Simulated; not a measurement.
We look at the formation energy of K2TiOF4 (P4/mmm) from the elements. Reaction: Ti (hcp) + 2 K (bcc) + 1/2 O2 (gas) + 2 F2 (gas) → K2TiOF4 (P4/mmm). Negative: the products are lower in energy. The value is per atom of the solid.

K2TiOF4 (P4/mmm), 8 atoms in the cell; this is a structure built by hand that this text hasn't matched to a measured one; spin state with PBE: run without spin, k-point mesh 8×6×6 on the run's own vectors.
```
K2TiF4O
1.0
    0.00000     0.00000     3.77910
    6.10793     0.00000     0.00000
    0.00000     6.10793     0.00000
Ti O F K
1 1 4 2
Direct
  0.00000   0.00000   0.00000
  0.50000   0.00000   0.00000
  0.00000   0.22463   0.22463
  0.00000   0.77537   0.77537
  0.00000   0.22463   0.77537
  0.00000   0.77537   0.22463
  0.50000   0.00000   0.50000
  0.50000   0.50000   0.00000
```

Ti (hcp, P6₃/mmc), 2 atoms in the cell; spin state with PBE: run without spin, k-point mesh 24×24×14 on the run's own vectors. Conventional cell: a = 2.9399 Å, b = 2.9399 Å, c = 4.6538 Å, α = 90.00°, β = 90.00°, γ = 120.00°.

K (bcc, Im-3m), 1 atom in the cell, k-point mesh 16×16×16 on the run's own vectors. Conventional cell: a = b = c = 5.279 Å, α = β = γ = 90.00°.

An isolated O2 molecule (triplet) in a box of 11 × 11 × 13 Å.

An isolated F2 molecule (singlet) in a box of 11 × 11 × 13 Å.

Computed with an electronic-structure code (plane waves, PAW), the program's default PAW set, cutoff 420 eV, 500 eV for r2SCAN. The structures are at rest with PBE; other levels are single points on them. HSE06 runs on coarser k-point meshes, mended by the PBE difference between the two meshes. Some cells are metallic or hold partly filled levels, where a hybrid on a coarse mesh is less sure. Neutral cells; Fermi-Dirac smearing of at most 0.10 eV in the solids, energies taken to zero width. The lattices are those relaxed with PBE, so at other levels the solids can be strained, which adds to the spread. A dispersion term (D3(BJ), or D4 for r2SCAN) was computed beside these levels and is taken off wherever the name lacks it. No zero-point or thermal terms. The structures are the rest points that the relaxations reached, not proven lowest.

Question: What value does r2SCAN give?

Answer: -3.36 eV/atom, for Ti (hcp) + 2 K (bcc) + 1/2 O2 (gas) + 2 F2 (gas) → K2TiOF4 (P4/mmm).

Question: How does the value move with the functional?

Answer: 
```csv
Functional,value (eV/atom),less r2SCAN
HSE06,-3.24,0.12
```

The levels span 0.12 eV/atom, from r2SCAN (-3.36) to HSE06 (-3.24).

The program is an electronic-structure code.
